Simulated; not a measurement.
# By hand: formation energy of the neutral V_C in TaC (rock salt, Fm-3m)

This concerns the formation energy of the neutral V_C in TaC (rock salt, Fm-3m). Reaction: 8 TaC (rock salt) → cell A + C (graphite).

A: a supercell of 16 sites of TaC (rock salt, Fm-3m) with one empty C site amid 6 Ta; spin state with PBE: run without spin.

Method: PAW, neutral cells at 0 K with nuclei at rest, on structures from PBE+D3(BJ). The program runs with its default PAW set. Other levels take these structures. The lattices are those relaxed with PBE+D3(BJ), so at other levels the solids can be strained. The runs are scalar-relativistic, without spin-orbit coupling. The cell is small for its defects, so this is an ordered compound on the host's lattice rather than an isolated defect. The value holds for the reservoirs listed; other chemical potentials shift it. Cell A has symmetry Fm-3m and got no random move, so less symmetric positions, which may lie lower, weren't tried.

Total energies of the cells in eV, at zero smearing width. They compare only within one column; the weights balance every element.

```csv
cell,atoms,weight,r2SCAN+D4
A: TaC:V_C,15,+1,-81327.89882
C (graphite),4,+1/4,-1006.96431
TaC (rock salt),16,−1,-81580.51873
```

r2SCAN+D4: (-81327.89882) + 1/4 × (-1006.96431) − (-81580.51873) = 0.879 eV.

What follows from the r2SCAN+D4 value: The value above is the C-rich limit, with C (graphite) as reservoir. The host forms with -0.70 eV/atom at this level, so before it gives way to its other element Δμ(C) can go down to -0.70 × 2 = -1.40 eV (other compounds may narrow the range). The defect releases 1 C, so the C-poor limit is 0.88 + 1 × (-1.40) = -0.52 eV.

With the reservoirs of the reaction as written, and without entropy terms or charged states, the share of sites that hold the defect in equilibrium is exp(−0.88 eV/k_BT) = 3.7×10^-5 at 1000 K.
